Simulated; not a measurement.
Start from TaTlO₃ in the cubic perovskite structure (space group Pm-3m, No. 221; a = 4.034 Å; a cell from a computed database, its experimental status unchecked). Axes: x, y, z lie along the cube axes.

Modification: the cell is compressed by 5.53 % along y with no lateral relaxation, atoms relaxed at fixed cell.

Levels (PAW): PBEsol (420 eV, scalar-relativistic without spin-orbit coupling); r2SCAN (500 eV, no spin-orbit coupling); HSE06 (420 eV, no SOC).

One geometry, relaxed with PBEsol, under each level:

```json
[
 {"level": "PBEsol", "band gap": "0.18 eV", "lowest conduction level above the VBM at special points": "Z 0.18 eV; X 0.20 eV; Γ 0.21 eV; M 2.82 eV", "pressure": "145.9 kbar"},
 {"level": "r2SCAN", "band gap": "0.48 eV", "lowest conduction level above the VBM at special points": "Z 0.48 eV; X 0.50 eV; Γ 0.50 eV; M 3.06 eV", "pressure": "169.9 kbar"},
 {"level": "HSE06", "band gap": "[?]", "lowest conduction level above the VBM at special points": "[?]", "pressure": "–"}
]
```

Task: Give the withheld HSE06 results.

Result: 
- HSE06, band gap: 1.00 eV
- HSE06, lowest conduction level above the VBM at special points: Z 1.00 eV; X 1.01 eV; Γ 1.01 eV

Single points use the geometry relaxed with PBEsol. Their cutoffs differ, which shifts pressures a little. HSE06 was sampled on its mesh, a few special points and the semilocal edge points, so its gap is an upper bound. With Ta and Tl present, leaving out spin-orbit coupling can change the band edges. The cells carry an imposed strain or load. Stability against distortions was not tested. Many cubic perovskites are stable only at high temperature; tilts and polar distortions were not tested. A zero or small gap of TaTlO3 under uniaxial strain ε_yy = −5.53 % can be the functional's error rather than a property of the material. Labels are those of the standard path for the cell's own space group.
